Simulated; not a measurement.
V_Ga in wurtzite GaN (start: the Ga site; 96-site cell, 2×2×2 shifted sampling). Method: PBE, PAW (plane waves to 420 eV). Total energies of the localised charge states, counted from that of charge 0, and their image corrections (point charge with alignment); the host's valence-band maximum lies at 9.259 eV on the cells' energy zero and its gap is 1.71 eV.

| charge | moment (μB) | E − E(first) (eV) | correction (eV) |
|---|---|---|---|
| 0 | 3.0 | 0.000 | 0.000 |
| −1 | 2.0 | 9.452 | 0.422 |
| −2 | 1.0 | 19.108 | 1.163 |

Question: Derive the transition levels above the valence-band maximum and say which of them are thermodynamic.

Answer: A level is the Fermi energy at which two charges have equal formation energy: ε(q/q′) = [E(q′) + corr(q′) − E(q) − corr(q)] / (q − q′) − E_VBM.
ε(0/−1) = [(9.452 + 0.422) − (0.000 + 0.000)] / 1 − 9.259 = 0.61 eV
ε(−1/−2) = [(19.108 + 1.163) − (9.452 + 0.422)] / 1 − 9.259 = 1.14 eV
Thermodynamic levels at least 0.1 eV inside the gap: (0/−1) at 0.61 eV; (−1/−2) at 1.14 eV. Corrections reach 1.16 eV, so the outer levels may be off by several tenths of an eV. Charges from +1 to −3 were run; one beyond them could lie lower near a band edge. At charge +1 the carrier sat in host band states, shallow at most. Charge −3 has its level within 0.1 eV of a band edge or past it. Flagged in the runs: a host whose relaxation on this sampling wasn't shown to rest.
